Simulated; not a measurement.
**1T (CdI2-type) MgBr2: properties by level of theory**

```json
[
 {"level (code)": "PBE-D3(BJ)", "lattice constant a (Å)": "3.820", "c axis length (Å)": "6.280"},
 {"level (code)": "PBE-D4", "lattice constant a (Å)": "3.829", "c axis length (Å)": "6.324"},
 {"level (code)": "rVV10", "lattice constant a (Å)": "3.870", "c axis length (Å)": "6.223"},
 {"level (code)": "r²SCAN", "lattice constant a (Å)": "3.852", "c axis length (Å)": "6.531"},
 {"level (code)": "HSE06", "lattice constant a (Å)": "3.854", "c axis length (Å)": "7.134"}
]
```

Caveats: the cell comes from a level without a dispersion term, which matters for the spacing of layers, chains or molecules (r²SCAN, HSE06). The program's density-functional and Hartree–Fock values are scalar-relativistic unless marked +SOC, with PAW data made under PBE.

The computed numbers hold no vibrational or temperature effects.

The program is a code for electronic structure.
